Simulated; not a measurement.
**What x(Ir) = 0.625, 12 atoms, Pm does to MoSe2**

The parent structure is MoSe$_{2}$ in the 2H-MoS2 type structure (space group P6_3/mmc, No. 194; a = 3.2771 Å, c = 12.7318 Å; layered, stacked along the Cartesian z axis).

The other end (x = 1) is MoIr$_{2}$ (space group P6_3/mmc, No. 194; a hypothetical phase, not in the database extracts checked): 14.46 Å³/atom, gap zero; this end may not be an ambient phase.

Now apply this change: Ir replaces 62.5 % of the Se, ordered in a cell of 12 atoms (starting symmetry Pm) and fully relaxed.

Level of theory: Kohn–Sham DFT with the PBE-D3(BJ) functional, run with PAW and 420 eV plane waves, scalar-relativistic without spin-orbit coupling. k-mesh 10×16×4 (Γ-centred); smearing 0.05 eV (Fermi–Dirac), for the changed cell.

The volume per atom decreases by 4.23 Å³ (19.74 Å³ → 15.51 Å³) and the density grows by 6.99 g/cm³ (7.12 g/cm³ → 14.11 g/cm³). The band gap goes from 0.74 eV to zero and the mixing energy is +0.42 eV/atom (to 0.01 eV only: unlike meshes or grids) (against an end that may be hypothetical). The deviation of the volume from the linear (Vegard-type) interpolation amounts to -5.7 %.

Final structure:

```xyz
12
Lattice="4.9813 0.0000 0.0000 0.0000 2.8863 0.0000 -1.9488 0.0000 12.9453" Properties=species:S:1:pos:R:3 pbc="T T T"
Mo     3.2090     0.0000     3.1646
Mo     0.6826     1.4432     3.3029
Mo     2.3419     1.4432     9.6235
Mo    -0.1543     0.0000     9.6280
Se     1.5128     0.0000     7.8215
Se    -0.9788     1.4432     7.8027
Ir     4.1515     1.4432     1.0415
Se     1.3610     0.0000     1.2433
Ir     3.9855     1.4432     5.2862
Ir     1.5533     0.0000     5.3084
Ir     1.5009     0.0000    11.7304
Ir    -0.9701     1.4432    11.7186
```

These are small ordered cells, not random alloys; other orderings at the same x differ. Whether these cells are dynamically stable was not tested. The final runs are not spin-polarised. An odd electron count without spin: Mo4Ir5Se3. MoIr2 changed shape or symmetry markedly on relaxing and may have left the parent's structure type. Under x(Ir) = 0.625, 12 atoms, Pm the cell changed shape so far that it is another structure.
